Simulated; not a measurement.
The starting structures come from a database of crystals and need not be the phases stable at ambient conditions.

## Evanescent states of Ca(ZnP)2 (P-3m1, not sure to be the ambient phase, 5 atoms a cell, 19.0 Å³ an atom) along the normal of (110)

Calculation: r2SCAN (plane waves, PAW).

No gap correction and no spin-orbit coupling; mid-gap values are interpolated between computed energies.

Energies count from the valence-band top; κ is the least over a 6×6 mesh across the current.

```tsv
E (eV)	κ (1/Å)	where
0.04	0.032	Γ
0.10	0.055	Γ
0.17	0.070	Γ
0.24	0.082	Γ
0.32	?	Γ
0.39	?	Γ
0.46	?	Γ
0.53	?	Γ
0.59	?	Γ
0.67	?	Γ
0.73	?	Γ
0.81	?	Γ
0.88	0.089	Γ
0.94	0.075	Γ
1.01	0.058	Γ
1.08	0.031	Γ
```

Q: Fill in the missing entries.

A: 
- 0.32, κ (1/Å): 0.091
- 0.39, κ (1/Å): 0.099
- 0.46, κ (1/Å): 0.106
- 0.53, κ (1/Å): 0.111
- 0.59, κ (1/Å): 0.116
- 0.67, κ (1/Å): 0.118
- 0.73, κ (1/Å): 0.109
- 0.81, κ (1/Å): 0.100
